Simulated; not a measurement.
For SnS (Fm-3m, No. 225, 2 atoms in the cell; start COD 1537798; the formula has other measured phases), LDA (plane waves, PAW) gives:

| Item | Result |
|---|---|
| lattice constant a | 5.694 Å |
| cohesive energy | 4.38 eV/atom |

### Question
What does PBE-D3(BJ) (plane waves, PAW) give for the same quantities?

### Answer

- lattice constant a: 5.772 Å (rises by 1.4 %)
- cohesive energy: 3.86 eV/atom (decreases by 0.52 eV/atom)

Changes are worked out from the printed values.

Unless a cell is named, each level is at its own relaxed cell (LDA 23.07, PBE-D3(BJ) 24.04 Å³/atom).

Levels without +SOC leave out spin–orbit coupling, which shifts energies and cells of such heavy elements.

Caveats: a distance lies near a switch of the dispersion term, which can move the cell (PBE-D3(BJ)); the relaxation could not lower the start's symmetry, so the cell can be a saddle point above a distorted one (LDA, PBE-D3(BJ)). The program's density-functional and Hartree–Fock values are scalar-relativistic unless marked +SOC, with PAW data made under PBE.
